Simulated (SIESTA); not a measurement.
Troubleshooting SIESTA: a failed run on SrMgPt (Pnma, 12 atoms in the cell). The aim is a self-consistent single point with DFT, GGA PBEsol, numerical atomic orbitals DZP, PseudoDojo PBEsol standard norm-conserving potentials (rewritten from UPF to PSML).

Cell that was meant: a = 7.5730 Å, b = 4.4434 Å, c = 8.5803 Å, α = 90.00°, β = 90.00°, γ = 90.00°.

Part of the input:

```
# files in the folder: Sr.psml Mg.psml Pt.psml (PseudoDojo PBEsol standard)
SystemName  srmgpt
SystemLabel srmgpt

NumberOfAtoms                12
[...]
  2 12 Mg
  3 78 Pt
%endblock ChemicalSpeciesLabel
LatticeConstant              1.0
%block LatticeVectors
     7.572990000    0.000000000    0.000000000
     0.000000000    4.443390000    0.000000000
```

The program printed (abridged):

```
reinit: Reading from file input.fdf

reinit: System Name: srmgpt
reinit: System Label: srmgpt

ERROR

FDF module: fdf_physical:  no unit specified for LatticeConstant

     File: fdf.F90
     Line:  2144
Note: The following floating-point exceptions are signalling: IEEE_INVALID_FLAG IEEE_OVERFLOW_FLAG
STOP Stopping Program
```

### Question
Read the log: what does the program object to, and what is the fix?

### Answer
The fault is a missing unit: LatticeConstant is given as a bare 1.0, and the program stops on it instead of assuming a unit. To fix it, write the unit after the number; the cell here is in Å, so it is 1.0 Ang. The program stopped before any SCF iteration.

The sound input it was made from differs as follows (other fixes are possible):
```diff
-SystemName  srmgpt
+SystemName  SrMgPt
-LatticeConstant              1.0
+LatticeConstant              1.0 Ang
```

With that input, the run converged in 15 iterations: free energy E − TS -24379.0681 eV; Fermi level (on the code's own zero) -3.54 eV; pressure 2.92 GPa; largest force (vector length) 0.187 eV/Å (DFT, GGA PBEsol, numerical atomic orbitals DZP, PseudoDojo PBEsol standard norm-conserving potentials (rewritten from UPF to PSML)).

On the sound input: the starting cell comes from a database of computed structures (which also holds hypothetical and non-ambient phases and stackings), without a prior relaxation at this level. Spin polarisation is off. Values carry the incompleteness of an atom-centred basis.
